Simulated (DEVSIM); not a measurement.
Structure: Cr/Ta2O5/p-InP capacitor, at 300 K.

Layer 1 from the left is Ta2O5, thickness (nm) 7.60. Layer 2 from the left is InP, thickness (nm) 490, Na (cm⁻³) 1.6e18.

Metal gate on the left, work function 4.5 eV. Fixed charge at the semiconductor interface 4.5e11 cm⁻² (in units of +e); interface traps 1e11 cm⁻² eV⁻¹, uniform in energy, neutral level at 0.3 of the gap above the valence band.

Constants are typed, rounded textbook-type inputs, not results; the design itself was drawn at random and stands for no fabricated device. Values at 300 K.

Ta2O5: gap (eV) 4.4, affinity (eV) 3.3, permittivity 24. InP: gap (eV) 1.344, affinity (eV) 4.38, permittivity 12.5, Nc (cm⁻³) 5.7e17, Nv (cm⁻³) 1.1e19.

Model (solved in DEVSIM): 1D Poisson equation in equilibrium, Boltzmann statistics, complete ionisation; no quantum confinement or tunnelling. Metal contacts follow the ideal Schottky-Mott rule: no Fermi-level pinning, no interface dipoles.

Task: What does the simulation give for the minimum of the low-frequency capacitance, the flat-band voltage?

Result: minimum of the low-frequency capacitance 0.324 μF/cm²; flat-band voltage -1.20 V.
